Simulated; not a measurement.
The reference is ScAlCO (space group P6_3mc, No. 186; a = 3.245 Å, c = 10.180 Å; a cell from a computed database, its experimental status unchecked). Axes: x lies along a and z along c of the hexagonal cell.

Computed with r2SCAN, without spin-orbit coupling, earlier PAW set.

Before the change:

```
Item                             Result
-----------------------------  --------
Pressure                       0.00 GPa
Width of the top valence band   1.38 eV
```

One thing is altered: the cell is stretched by 5.42 % along z with no lateral relaxation, atoms relaxed at fixed cell.

### Question
How does this affect the pressure, energy relative to the base and width of the top valence band?

### Answer
The pressure (mean of the normal stresses, compression positive) goes from zero to -9.18 GPa; the energy grows by 39 meV/atom; the width of the top valence band goes up by 0.22 eV, from 1.38 eV to 1.60 eV.

The levels and masses belong to the bands next to the band gap. The cells carry an imposed strain or load. Stability against distortions was not tested. All final runs are without spin polarisation.
